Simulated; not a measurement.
```
Ir
1.0
    2.73769     0.00000     0.00000
   -1.36884     2.37091     0.00000
    0.00000     0.00000    26.83199
Ir
12
Cartesian
  0.00000   0.00000   0.00000
  0.00000   1.58060   2.24445
  0.00000   3.16121   4.46967
  0.00000   0.00000   6.70800
  0.00000   1.58060   8.94632
  0.00000   3.16121  11.17154
  0.00000   0.00000  13.41599
  0.00000   3.16121  15.66044
  0.00000   1.58060  17.88567
  0.00000   0.00000  20.12399
  0.00000   3.16121  22.36231
  0.00000   1.58060  24.58754
```

All values below come from PBE (plane waves to 420 eV, PAW). No spin–orbit coupling. Its k-point mesh 27×27×4, Fermi–Dirac width 0.1 eV.

Question: This stack holds a planar fault. Which, and at what energy?

Answer: 2 × twin boundary in 3C of Ir, layers hccccchccccc; about 175 mJ/m² each.
